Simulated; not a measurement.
Checking a run of the unnamed code on Zr₂Ga (I4/mcm, 6 atoms in the cell). The aim is a self-consistent single point with DFT, PBEsol, plane waves, default PAW files made with PBE.

Cell that was meant: a = 5.5485 Å, b = 5.5485 Å, c = 5.5485 Å, α = 104.32°, β = 104.32°, γ = 120.36°.

Part of the input:

Unnamed-code input:
```yaml
    - { symbol: Zr, position: [0.154300, 0.345700, 0.500000] }
    - { symbol: Zr, position: [0.345700, 0.845700, 0.191400] }
    - { symbol: Zr, position: [0.845700, 0.654300, 0.500000] }
basis:
  ecutrho_ratio: 1
kpoints:
  mp_grid: { grid: [5, 5, 5] }
hamiltonian:
```

The program printed (abridged):

```
WARN basis.ecutwfc = 420 eV, the default
WARN basis.ecutrho_ratio = 1 (ecutrho = 420 eV) is below the records' recommended cutoff
   [... lines left out ...]
PAW frozen core: Zr, regenerated for the run's functional, and the local potential with it
Initial density: superposition of atomic densities (neutral atoms: chi_scale 0, normalization atom), corrected by the library's trained network
Initial wavefunctions: pseudopotential atomic-orbital guess
Eigensolver: davidson
Functional: x = pbesol(κ = 0.804, μ = 0.12345679012345678), c = pbesol(β = 0.046)
SCF iter   1: F=—  HF=-24007.897457 eV  |F-HF|=—  |Δ(HF+E_count)|=         —  Δρ=4.14e-3  dr2=1.34e-2  ethr=1.77e-3  ⟨swp⟩=4.9  Hψ=3145  notcnv=0
all-band conjugate gradients solve this SCF's bands
preconditioner: auto → LDOS
SCF iter   2: F=—  HF=-24007.898157 eV  |F-HF|=—  |Δ(HF+E_count)|=   7.00e-4  S|Δr|=    0.00e0  Δρ=2.17e-3  dr2=4.08e-3  ethr=1.81e-5  ⟨swp⟩=2.0  Hψ=1620  notcnv=0
   [... lines left out ...]
SCF iter   6: F=—  HF=-24007.895034 eV  |F-HF|=—  |Δ(HF+E_count)|=   1.54e-4  S|Δr|=    0.00e0  Δρ=2.71e-5  dr2=6.52e-7  ethr=9.12e-9  ⟨swp⟩=2.0  Hψ=1458  notcnv=0
SCF iter   7: F=—  HF=-24007.895034 eV  |F-HF|=—  |Δ(HF+E_count)|=   4.56e-8  S|Δr|=    0.00e0  Δρ=1.03e-5  dr2=1.00e-7  ethr=1.35e-10  ⟨swp⟩=8.2  Hψ=3341  notcnv=0
SCF iter   8: F=-24007.895034 eV  HF=-24007.895034 eV  |F-HF|=3.49e-10  |Δ(HF+E_count)|=   5.95e-8  S|Δr|=    0.00e0  Δρ=2.94e-6  dr2=5.45e-9  ethr=1.35e-10  ⟨swp⟩=4.6  Hψ=2505  notcnv=0
SCF 1 converged in 8 iterations: F = -24007.895034 eV  dr2 = 5.45e-9
Stability not checked (fill_not_monotonic)
Free energy (F): -24007.895034 eV
Internal energy: -24007.907034 eV  (E = F + TS)
E sigma→0 (E₀):  -24007.899034 eV
Entropy (-TS):   0.012000 eV (2.000 meV/atom)
Fermi energy:    12.324571 eV
--- Forces (eV/Å), atoms counted from 1 ---
  atom   1  Ga     0.00000000     0.00000000     0.00000000
  atom   2  Ga     0.00000000    -0.00000000     0.00000000
  atom   3  Zr     0.04792546     0.04792546     0.00000000
   [... lines left out ...]
  P = ⅓ Tr σ = 10.4817 GPa (104.817 kbar)
  The stress holds the Pulay correction, which leaves out the density cutoff's part. Without it, at fixed plane waves, as pw.x and ABINIT print it …
settings of this run that can trade accuracy for cost: basis.ecutrho_ratio < 4. Do not mix this run's numbers with those of runs without the same settings …
```

Q: Is this run sound? If not, what is wrong?

A: The run is not sound. The fault is a density cutoff or grid that is too coarse. The density and potential grid has to resolve products of orbitals and any augmentation charge. To fix it, restore the density cutoff. The run converged in 8 iterations without an error; against the sound input the free energy drops by 694 meV/atom, the pressure goes from -7.70 to 10.48 GPa and the largest force hardly changes (0.067 to 0.068 eV/Å). The full log also holds (shortened here): “WARN basis.ecutrho_ratio = 1 (ecutrho = 420 eV) is below the records' recommended cutoff”. At a fixed set of plane waves, without the program's Pulay estimate, the pressure is 10.45 GPa against -7.72 GPa.

An input that runs soundly differs in these lines (not the only fix; some lines may just follow from the change or write a value another way):
```diff
-basis:
-  ecutrho_ratio: 1
```

With that input, the run converged in 6 iterations: free energy E − TS (on the zero of these files) -24003.7292 eV; Fermi level (on the code's own zero) 12.32 eV; pressure -7.70 GPa; largest force (vector length) 0.067 eV/Å (DFT, PBEsol, plane waves, default PAW files made with PBE).

On the sound input: the starting cell comes from a database of published, mostly measured structures (it also holds non-ambient and calculated ones), without a prior relaxation at this level. Its lattice was rescaled by a random factor within 2.5 % of one. With a pressure of about -8 GPa the cell is away from its equilibrium volume at this level. The unnamed code's pressure includes its estimate of the finite-basis (Pulay) stress.
